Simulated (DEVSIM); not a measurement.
Device: Al/HfO2/SiO2/p-Si capacitor, at 400 K.

```csv
layer (left to right),material,thickness (nm),Na (cm⁻³)
1,HfO2,28.0,-
2,SiO2,0.650,-
3,Si,1400,1.7e17
```

Metal gate on the left, work function 4.1 eV. Fixed charge at the semiconductor interface 0 cm⁻² (in units of +e); interface traps 2.7e12 cm⁻² eV⁻¹, uniform in energy, neutral level at 0.5 of the gap above the valence band.

The device is made up for the run: typed textbook-type constants, with dimensions and the other settings drawn at random. Values at 300 K; Nc and Nv go as T^1.5, mobilities as T to minus their exponent, the gap by Varshni's rule with the affinity fixed.

| parameter | HfO2 | SiO2 | Si |
|---|---|---|---|
| gap (eV) | 5.7 | 9 | 1.124 |
| affinity (eV) | 2.5 | 0.9 | 4.05 |
| permittivity | 22 | 3.9 | 11.7 |
| Nc (cm⁻³) | - | - | 2.86e19 |
| Nv (cm⁻³) | - | - | 3.1e19 |
| Varshni α (eV/K) | - | - | 0.000473 |
| Varshni β (K) | - | - | 636 |

DEVSIM, 1D Poisson equation in equilibrium, Boltzmann statistics, complete ionisation; no quantum confinement or tunnelling. Metal contacts follow the ideal Schottky-Mott rule: no Fermi-level pinning, no interface dipoles.

Task: Tabulate band edges, carrier densities and field at 0.2 V on the gate.

Result: Energies count from the Fermi level of the right contact; mesh points crowd at the junctions.

| x (μm) | Ec (eV) | Ev (eV) | n (cm⁻³) | p (cm⁻³) | field (V/cm) |
|---|---|---|---|---|---|
| 0.000 | 1.400 | -4.300 | < 1e2 | < 1e2 | 140000 |
| 0.001488 | 1.421 | -4.279 | < 1e2 | < 1e2 | 140000 |
| 0.004721 | 1.468 | -4.232 | < 1e2 | < 1e2 | 140000 |
| 0.01175 | 1.570 | -4.130 | < 1e2 | < 1e2 | 140000 |
| 0.02266 | 1.728 | -3.972 | < 1e2 | < 1e2 | 140000 |
| 0.02623 | 1.780 | -3.921 | < 1e2 | < 1e2 | 140000 |
| 0.02787 | 1.803 | -3.897 | < 1e2 | < 1e2 | 140000 |
| 0.02863 | 3.457 | -5.543 | < 1e2 | < 1e2 | 630000 |
| 0.03011 | 0.333 | -0.764 | 2.8e15 | 1.1e10 | 170000 |
| 0.03339 | 0.386 | -0.710 | 6.0e14 | 5.4e10 | 160000 |
| 0.04123 | 0.503 | -0.593 | 2.0e13 | 1.6e12 | 140000 |
| 0.06949 | 0.790 | -0.307 | 5.0e9 | 6.5e15 | 65000 |
| 0.1254 | 0.901 | -0.196 | 2.0e8 | 1.6e17 | 1300 |
| 0.2556 | 0.902 | -0.194 | 1.9e8 | 1.7e17 | ≈ 0 |
| 0.7245 | 0.902 | -0.194 | 1.9e8 | 1.7e17 | ≈ 0 |
| 1.119 | 0.902 | -0.194 | 1.9e8 | 1.7e17 | ≈ 0 |
| 1.296 | 0.902 | -0.194 | 1.9e8 | 1.7e17 | ≈ 0 |
| 1.373 | 0.902 | -0.194 | 1.9e8 | 1.7e17 | ≈ 0 |
| 1.411 | 0.902 | -0.194 | 1.9e8 | 1.7e17 | ≈ 0 |
| 1.422 | 0.902 | -0.194 | 1.9e8 | 1.7e17 | ≈ 0 |
| 1.426 | 0.902 | -0.194 | 1.9e8 | 1.7e17 | ≈ 0 |
| 1.429 | 0.902 | -0.194 | 1.9e8 | 1.7e17 | ≈ 0 |
